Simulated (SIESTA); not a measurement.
## Several settings converged on CuZn (Pm-3m, 2 atoms in the cell)

```xyz
2
Lattice="2.9411 0.0000 0.0000 0.0000 2.9411 0.0000 0.0000 0.0000 2.9411" Properties=species:S:1:pos:R:3 pbc="T T T"
Zn     1.4706     1.4706     1.4706
Cu     0.0000     0.0000     0.0000
```

Base method: GGA PBE, numerical atomic orbitals DZP, PseudoDojo PBE standard norm-conserving potentials (rewritten from UPF to PSML) in SIESTA.

Base settings: XC.functional = GGA; XC.authors = PBE; potentials = PseudoDojo PBE standard; PAO.BasisSize = DZP; PAO.EnergyShift = 0.01 Ry; MeshCutoff = 400 Ry; kgrid.MonkhorstPack = 5 5 5; OccupationFunction = MP; OccupationMPOrder = 0; ElectronicTemperature = 1160.45 K.

Core times come from one kind of shared machine, to one figure; runs under 30 s give none.

**The force threshold of a relaxation**

On CuZn (P4mm, 2 atoms in the cell): one atom moved by 0.15 angstrom.

In this ladder: MD.TypeOfRun = CG; MD.Steps = 40.

The mesh stays at the base's, so the ladder's end is converged at best in this setting alone.

Only quantities that move along the ladder and can be compared are tabulated.

```csv
MD.MaxForceTol,free energy less the last step's (meV/atom),largest force left (eV/Å),relaxation steps,core time / last (rough)
0.2 eV/Ang,0.09,0.0149,2,–
0.1 eV/Ang,0.09,0.0149,2,–
0.05 eV/Ang,0.09,0.0149,2,–
0.03 eV/Ang,0.09,0.0149,2,–
0.02 eV/Ang,0.09,0.0149,2,–
0.01 eV/Ang,0.00,0.0025,11,0.6
0.005 eV/Ang,0.00,0.0025,11,0.9
0.002 eV/Ang,0.00,0.0002,14,1
0.001 eV/Ang,0.00,0.0002,14,1
```

The runs at 0.01 and 0.005 eV/Ang took the same 11 steps to the same result, so the gap between their core times is timing noise.

Coarsest MD.MaxForceTol that holds the free energy within 0.05 meV/atom of the last step, with all finer ones: 0.01 eV/Ang; the step before is off by 0.09 meV/atom.

Coarsest MD.MaxForceTol that holds the largest force left within 0.01 eV/Å of the last step, with all finer ones: 0.01 eV/Ang; the step before is off by 0.015 eV/Å.

**The size of a vacancy's supercell**

On CuZn (Pm-3m, 8 atoms in the cell), and larger cells.

Steps: 2 x 2 x 1 supercell, one Cu atom taken out, nothing relaxed; 2 x 2 x 2 supercell, one Cu atom taken out, nothing relaxed; 3 x 2 x 2 supercell, likewise. The meshes are 3 x 3 x 5, 3 x 3 x 3 and 2 x 3 x 3, thinned only roughly in proportion, so the changes may hold some mesh error. The last step lengthens one axis only: the vacancy's nearest images stay as close as before.

Only quantities that move along the ladder and can be compared are tabulated.

```tsv
atoms	energy of the cell with the vacancy less the whole one (holds the removed atom on the program's zero: only its change counts) (eV)	core time / last (rough)
8	5159.839	0.3
16	5159.987	0.5
24	5159.814	1
```

Smallest size that holds the energy of the cell with the vacancy less the whole one (holds the removed atom on the program's zero: only its change counts) within 0.1 eV: not settled: the last two steps still differ by 0.17 eV, over half the tolerance, so the ladder does not show it.

On the base run: the starting cell has typed, rounded lattice constants, without a prior relaxation at this level. Its lattice was rescaled by up to half a per cent. Spin polarisation is off. Values carry the incompleteness of an atom-centred basis. Without a gap this mesh is coarse (it stands for a supercell whose shortest vector is 15 Å).

Left out of this page: 1 run of the series outside the window shown, repeating another row's setting, or not comparable.
